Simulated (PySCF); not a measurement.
PySCF 2.14.0, B3LYP/def2-svpd, df: Ti(Cl)2(Me)2 ([CH3][Ti]([CH3])([Cl])[Cl]), 11 atoms. The geometry is a generated start, not checked to be a minimum at this level.

- task = energy
- method = b3lyp
- basis = def2-svpd
- two-electron scheme = density fitting
- mol.max_memory = 3000 MB
- mf.max_cycle = 100
- mf.conv_tol = 1e-09 (default)
- mf.grids.level = 3 (default)
- basis functions = 176
- grid points = 145752

```xyz
11

Ti     0.7496     0.1129     0.3003
Cl     2.5233    -0.1950    -0.8723
Cl     1.0948     0.7740     2.3115
C     -0.4334     1.5003    -0.6458
H     -1.3332     1.7468    -0.0621
H     -0.7531     1.1765    -1.6478
H      0.1554     2.4245    -0.7624
C     -0.3514    -1.6257     0.3320
H     -0.0784    -2.2806    -0.5097
H     -1.4386    -1.4629     0.2915
H     -0.1350    -2.1708     1.2648
```

Charge 0 and multiplicity 1 are set for this test and not shown to be the ground state.

With the defaults (mf.DIIS = CDIIS, mf.diis = true, newton = off, mf.init_guess = minao, mf.level_shift = 0, mf.diis_space = 8) it converges in 13 Fock builds. One run each on 2 threads, 1 BLAS thread, with these changes:
- mf.diis = false
- mf.init_guess = atom
- mf.level_shift = 0.1 Hartree
- mf.DIIS = EDIIS
- mf.init_guess = 1e
- mf.diis_space = 12
- mf.level_shift = 0.3 Hartree
- mf.DIIS = ADIIS
- newton = Hessian by the SCF's own integrals

Task: Which of these changes keep the SCF from converging, or lead it to another solution?

Result: No convergence: mf.DIIS = EDIIS; mf.diis = false (the run ends without SCF convergence in 100 cycles). The rest reach the solution of the defaults.

```
setting                                      Fock builds             end
-------------------------------------------  -----------  --------------
the defaults                                          13   same solution
mf.diis_space = 12                                    13   same solution
mf.init_guess = atom                                  14   same solution
mf.level_shift = 0.1 Hartree                          15   same solution
mf.init_guess = 1e                                    19   same solution
mf.level_shift = 0.3 Hartree                          20   same solution
mf.DIIS = ADIIS                                       24   same solution
newton = Hessian by the SCF's own integrals           48   same solution
mf.DIIS = EDIIS                                      101  no convergence
mf.diis = false                                      101  no convergence
```

Under newton the count holds the products with the orbital Hessian.
